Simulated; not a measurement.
(GaAs)3/(InP)1 zinc blende (110) superlattice on Ge (the substrate's cell is 0.3 % off cubic on its mesh, so the two in-plane strains differ), space group Pmm2.

```xyz
8
Lattice="4.0776 0.0000 0.0000 0.0000 5.7506 0.0000 0.0000 0.0000 8.2194" Properties=species:S:1:pos:R:3 pbc="T T T"
Ga     0.0000    -0.0271    -0.0261
As     2.0388     1.3837     0.0369
Ga     2.0388     2.8378     2.0234
As     0.0000     4.2671     2.0234
Ga     0.0000    -0.0271     4.0729
As     2.0388     1.3837     4.0099
In     2.0388     2.9517     6.1331
P      0.0000     4.4821     6.1331
```

All values below come from PBE (plane waves to 420 eV, PAW). Scalar-relativistic, without spin–orbit coupling; PBE gaps are too small against experiment. Its k-point mesh 8×6×4, Fermi–Dirac width 0.01 eV.

Task: List the levels next to the gap at Γ of this cell's own (folded) zone, from the top of the valence band (the table ends after a fixed count of bands, which can cut a degenerate set).

Result: 
```tsv
band	E − E_v (eV)
v4	-1.115
v3	-0.058
v2	-0.028
v1	0.000
c1	0.244
c2	1.532
c3	1.754
c4	2.529
```
